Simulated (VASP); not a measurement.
**CsCl: transverse stress against strain**

CsCl (CsCl type, Pm-3m, 33.785 Å³/atom and stress up to 0.02 GPa in the relaxed cell, cube axes along x, y and z) under a strain ε along a cube axis (axis z), the other axes held. PBEsol in VASP (plane waves, PAW), 480 eV, 8×8×8 Γ-centred mesh, Gaussian smearing 0.05 eV; ions are relaxed, or left where forces stay under 0.02 eV/Å, within the symmetry of each cell. Stress is positive for a compressed cell.

Here s stands for strain and y for stress xx.

| strain (%) | stress xx (GPa) |
|---|---|
| -1.50 | 0.12 |
| -1.00 | 0.07 |
| -0.50 | 0.02 |
| 0.00 | -0.02 |
| 0.50 | -0.07 |
| 1.00 | -0.11 |
| 1.50 | -0.15 |
| 3.00 | ? |

Taking a straight line for y over the 7 complete rows: Means: s 0, y -0.020. About the means, the sum of products is -0.63000 and the sum of squares of s is 7.0000; the slope is their ratio. Least squares gives y = -0.020 - 0.0900·s. Residuals (row less fit): 0.005, 0.000, -0.005, 0.000, -0.005, 0.000, 0.005; standard error 0.004 (degrees of freedom: 5). The slope gives the elastic constant C12 = 9.0 ± 0.2 GPa (± standard error of the fit, which holds the terms cut off).

Predict the withheld y at s = 3.00 from the fit, and compare with the calculation.

y = -0.020 - 0.0900 × 3.0 = -0.290 GPa. The calculation gives -0.26 GPa, 0.030 GPa above the prediction (7.9 % of the range of y in the table). The row lies outside the fitted rows, so this is an extrapolation. The scatter of the fitted rows lies at the last printed digit.

A polynomial of degree 2 through the 12 other runs of the series gives -0.26 there, so most of the miss is curvature that the fit leaves out. Rows are the converged runs of the series near zero and its far end, less any whose ions stayed unrelaxed beside relaxed ones; series whose fitted rows scatter by over a few per cent of the range, as at a crossing or softening among them, aren't shown in this form. Most that stay on the fit to the last digits aren't either.
